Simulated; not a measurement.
Consider Se vacancy in BeSe (F-43m), charge state +2. These are PBE, PAW (plane waves to 420 eV) values and carry that method's errors.

Settings: 64 host sites, the relaxed PBE lattice, the Γ point alone, smearing 0.01 eV, spin-restricted, no image-charge correction. No zero-point or tunnelling terms. The charge state is imposed; whether it is stable for some Fermi level was not computed. Forms of the defect that were not tried may lie lower.

Barriers: single points on a 2×2×2 k-point mesh shifted by half a step at the bands' geometries (they differ from the bands' own by up to 0.28 eV, and are uncertain by about as much).

The step: a nearby Se atom hops onto the vacant site; the atom moves 3.69 Å along (0.00, -0.50, -0.50) of the unit cell; the moving atom starts with neighbours Be at 2.15, 2 Be at 2.25, Be at 2.27 Å and ends with Be at 2.15, 2 Be at 2.25, Be at 2.27 Å.

Question: What migration barrier of this step does PBE, PAW give?

Answer: 2.19 eV, the same both ways. At the saddle the moving atom has neighbours Be at 2.07, 2 Be at 2.41 Å. The program found a first-order saddle point.
